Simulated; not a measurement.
Results of revPBE (plane waves, PAW) for fluorite HgF2.

Run with plane-wave cutoff 520 eV, scalar-relativistic PAW data made under PBE.

Computed at the level's own relaxed cell.

### Question
Estimate the volume per atom and equilibrium lattice constant a that the calculation returns.

### Answer

* **volume per atom**: 15.56 Å³/atom
* **equilibrium lattice constant a**: 5.715 Å

Note: the volume lies 10 % above that of the published cell.

Spin–orbit coupling is not included; it can shift volumes and moduli of such heavy elements.

Static lattice: no zero-point or thermal effects.

Cost on a shared machine: very roughly 28 core-seconds.
